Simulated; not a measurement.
Structures of equal composition on the (111) surface of fcc Au: a pseudomorphic layer of Ir in the host's stacking; a pseudomorphic layer of Ir in the other hollow. The slabs share one bottom face, and each structure is named by its start. These are constructed structures in small cells; real faces may alloy, dewet or reconstruct in larger ones, and not all known structures of the face are among them. Slabs of six Au layers under one Ir layer, Fermi-Dirac smearing of 0.1 eV. Bottom of the slabs: a bare face, its two planes held. Relaxed from the named starts with such symmetry as they have, on meshes of like density; energies extrapolated to zero smearing; no spin-orbit coupling, no U. Spin-polarised runs, if any, are marked in brackets, and their order is one that fits the cell; the others ran without spin.

Level of theory: PBE (plane waves to 420 eV, PAW).

### Question
Put the candidates in order of energy per 1x1 cell, lowest first, for PBE.

### Answer
a pseudomorphic layer of Ir in the host's stacking (0.000 eV), a pseudomorphic layer of Ir in the other hollow (0.039 eV)
